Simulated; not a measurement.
Start from HfC in the rock salt structure (space group Fm-3m, No. 225; a = 4.651 Å; relaxed with 0.1 eV smearing). Axes: x, y, z lie along the cube axes.

All numbers come from PBE/PAW, no spin-orbit coupling.

Strains are applied to the cell and any free atomic positions relax; under biaxial strain the out-of-plane vector relaxes too.

One change was made to it. Results:

```json
[
 {"quantity": "energy relative to the base (free energy F)", "base": "0 meV/atom", "after": "+16 meV/atom"},
 {"quantity": "volume per atom", "base": "12.58 Å³", "after": "12.98 Å³"}
]
```

Task: Which of these changes matches the shifts?
A) biaxial strain −1.00 %, plane normal [001], relaxed out of plane
B) biaxial strain +1.00 %, plane normal [001], relaxed out of plane
C) biaxial strain +2.00 %, plane normal [001], relaxed out of plane
D) biaxial strain +2.50 %, plane normal [001], relaxed out of plane

Result: C, biaxial strain +2.00 %, plane normal [001], relaxed out of plane. For comparison, the energy relative to the base in the other runs: biaxial strain +2.50 %, plane normal [001], relaxed out of plane gives +25 meV/atom; biaxial strain +1.00 %, plane normal [001], relaxed out of plane gives +4.2 meV/atom; biaxial strain −1.00 %, plane normal [001], relaxed out of plane gives +4.6 meV/atom.

No phonon test of stability was made. All final runs are without spin polarisation.
